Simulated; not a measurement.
## A computed series for TiB2: element substitutions

The parent structure is TiB2 (space group P6/mmm, No. 191).

Space group P6/mmm (No. 191); a = b = 3.0174 Å, c = 3.1851 Å, α = β = 90.00°, γ = 120.00°

```json
[
 {"atom": "Ti", "site": "1a", "symmetry": "6/mmm", "x": "0.0000", "y": "0.0000", "z": "0.0000"},
 {"atom": "B", "site": "2d", "symmetry": "-6m2", "x": "0.3333", "y": "0.6667", "z": "0.5000"}
]
```

Each row replaces one element on all its sites; cell and atoms are relaxed.

Levels (PAW): PBEsol (420 eV, spin-orbit coupling left out); r2SCAN (500 eV, without spin-orbit coupling).

Pressures by level, all at the geometries relaxed with PBEsol:

| case | PBEsol | r2SCAN |
|---|---|---|
| base | 0.0 GPa | 4.1 GPa |
| Ti → Zr | 0.0 GPa | ___ |
| Ti → Cr | 0.0 GPa | ___ |

Question: What belongs in the blanks?

Answer: 
- Ti → Zr, r2SCAN: 5.1 GPa
- Ti → Cr, r2SCAN: 15.0 GPa

Other magnetic orders, which the real material may have, were not ruled out. Single points use the geometry relaxed with PBEsol. Their cutoffs differ, which shifts pressures a little. All three compounds are metals here; the k-mesh of TiB2 (13 × 13 × 10) is coarser than those of the other two. No phonon test of stability was made. For Ti → Cr, the starting moment died away wholly or in part in PBEsol, but r2SCAN gives a ferromagnet with 1.9 μB per cell, and its pressure belongs to that state; another magnetic solution may exist. Spin-polarised in the final run: PBEsol CrB2 and r2SCAN CrB2; the other runs are not.
